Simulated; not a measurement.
monoclinic ZrO2: the defect N interstitial

Calculation: PBE, PAW (plane waves to 420 eV). A 2×2×2 supercell of 96 sites was used; the energies come from a 2×2×2 shifted sampling of its zone. Site at the start: void with 3O nearest, no. 1. Charged cells carry a point-charge image correction with potential alignment at far atoms. Dielectric constants: PBE linear response of the host. A cell of this size leaves errors of a few tenths of an eV.  Spin–orbit coupling is left out. Each state is the lowest found from its start.

Formation energies E_f are given with the Fermi level at the valence-band maximum. Chemical conditions: Zr-rich (Δμ(N) = -3.46 eV, bounded by rock-salt ZrN; only phases computed here count, gases as isolated molecules at 0 K). Reference phases: N: N2 molecule in a box.

In at least one state atoms left their starting sites on relaxation (a large move, or an atom on the emptied site), so the name describes the start.

The name describes the start; the neighbours show where the added atom ended.

| charge | moment (μB) | point group | largest move off a lattice site (Å) | neighbours of the added atom at the end (Å) | image correction with alignment (eV) | E_f, Zr-rich (eV) | above the lowest spin state (eV) |
|---|---|---|---|---|---|---|---|
| +1 | not spin-polarised | C1 | 0.42 | O 1.28, Zr 2.24, Zr 2.25, O 2.31, O 2.44, O 2.45 | 0.15 | 7.96 | 0.00 |
| +1 | 2.0 | C1 | 0.24 | O 1.31, Zr 2.28, O 2.38, O 2.43, O 2.49, Zr 2.50 | 0.15 | 7.99 | 0.04 |
| 0 | 1.0 | C1 | 0.47 | O 1.38, Zr 2.16, Zr 2.22, O 2.44, O 2.49, O 2.54 | 0.00 | 8.80 | 0.00 |
| −1 | not spin-polarised | C1 | 1.40 | O 1.47, Zr 2.16, Zr 2.26, Zr 2.29, Zr 2.37 | -0.01 | 9.81 | 0.00 |

Point groups are those of the whole cell at tolerances of 0.03 and 0.1 Å ("near" where only the looser one holds); none is given for unsettled states.

Transition levels above the valence-band maximum: ε(+1/0) = 0.84 eV; ε(0/−1) = 1.01 eV. On the lower envelope of the three charges computed (+1, 0 and −1; others could be lower elsewhere in the gap): (+1/0) at 0.84 eV; (0/−1) at 1.01 eV.

Flagged in the runs: a host whose relaxation on this sampling wasn't shown to rest, a strain field that reaches the edge of the cell.
